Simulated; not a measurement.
The parent structure is Al2O3 in the corundum structure (space group R-3c, No. 167; a = 4.774 Å, c = 13.015 Å (hexagonal axes)). Axes: x lies along a and z along c of the hexagonal cell.

Calculations: unnamed code, PBEsol, PAW, cutoff 420 eV, scalar-relativistic without spin-orbit coupling.

One thing is altered: an isotropic linear strain of +3.00 %, atoms relaxed at fixed cell.

### Question
Predict the stress tensor and what it implies for the stiffness.

### Answer
Stress of the strained cell less that of the base (GPa, compression positive):
```
 -18.30    0.00    0.00
   0.00  -18.30    0.00
   0.00    0.00  -17.31
```

Then B = −ΔP/(ΔV/V₀) with ΔV/V₀ = 0.0927 gives secant stiffness values (nonlinear terms included at this strain): B (at held cell shape, above the free-shape value) ≈ 194 GPa.

As a check, the harmonic strain energy −½ V₀ Δσ:ε is 43 meV/atom; the computed energy rise is 48 meV/atom.

No phonon test of stability was made.
